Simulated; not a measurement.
Start from Cu in the fcc (Cu type) structure (space group Fm-3m, No. 225; a = 3.564 Å).

The other end (x = 1) is Au in the fcc (Cu type) structure (space group Fm-3m, No. 225): 17.02 Å³/atom, gap zero.

Computed with plane-wave PAW DFT at the PBEsol level (unnamed code 420 eV), scalar-relativistic without spin-orbit coupling.

Before the change:

| Quantity | Value |
|---|---|
| Shortest interatomic distance | 2.520 Å |

The change: Au replaces 50.0 % of the Cu, ordered in a cell of 4 atoms (starting symmetry P4/nmm) and fully relaxed.

Starting cell:

```
CELL_PARAMETERS angstrom
      0.00000    -1.92059    -1.92059
      0.00000    -1.92059     1.92059
     -7.68238     0.00000     0.00000
ATOMIC_POSITIONS crystal
  Cu 0.00000 0.00000 0.00000
  Au 0.50000 0.50000 0.75000
  Au 0.00000 0.00000 0.50000
  Cu 0.50000 0.50000 0.25000
```

Problem. What happens to the mixing energy and shortest interatomic distance?

Solution. The mixing energy amounts to -0.02 eV/atom (to 0.01 eV only: unlike meshes or grids); the shortest interatomic distance falls by 0.054 Å to 2.466 Å.

These are small ordered cells, not random alloys; other orderings at the same x differ. Whether these cells are dynamically stable was not tested. All final runs are without spin polarisation. Under x(Au) = 0.5, 4 atoms, P4/nmm the cell changed shape so far that it is another structure.
